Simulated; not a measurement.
## Response to strain in MoSe2

Consider MoSe₂ in the 2H-MoS2 type structure (space group P6_3/mmc, No. 194; a = 3.277 Å, c = 12.731 Å; layered, stacked along the Cartesian z axis). Axes: x lies along a and z along c of the hexagonal cell.

Strains are applied to the cell and any free atomic positions relax; under biaxial strain the out-of-plane vector relaxes too.

Levels (PAW, earlier PAW set): PBE-D3(BJ) (420 eV, no spin-orbit coupling); r2SCAN+rVV10 (500 eV, no SOC).

The base cell above is that of PBE-D3(BJ); each level relaxes its own structures.

Notes on the quantities. pressure: mean of the normal stresses, compression positive.

```tsv
case	pressure, PBE-D3(BJ)	pressure, r2SCAN+rVV10
biaxial strain −3.43 %, plane normal [001], relaxed out of plane	5.75 GPa	5.83 GPa
biaxial strain +1.12 %, plane normal [001], relaxed out of plane	-1.59 GPa	-1.62 GPa
biaxial strain +2.08 %, plane normal [001], relaxed out of plane	-2.85 GPa	-2.92 GPa
biaxial strain +4.55 %, plane normal [001], relaxed out of plane	-5.71 GPa	-5.88 GPa
isotropic strain −2.91 %	6.96 GPa	6.66 GPa
isotropic strain −2.71 %	6.39 GPa	6.10 GPa
isotropic strain +1.33 %	-2.29 GPa	-2.25 GPa
strain tensor (xx, yy, zz, yz, xz, xy) = (−1.77, +1.78, +0.88, +1.19, −1.06, −0.68) %	-0.06 GPa	-0.03 GPa
```

The two levels differ by at most about 0.30 GPa. They put the cases in the same order.

Whether these cells are dynamically stable was not tested.
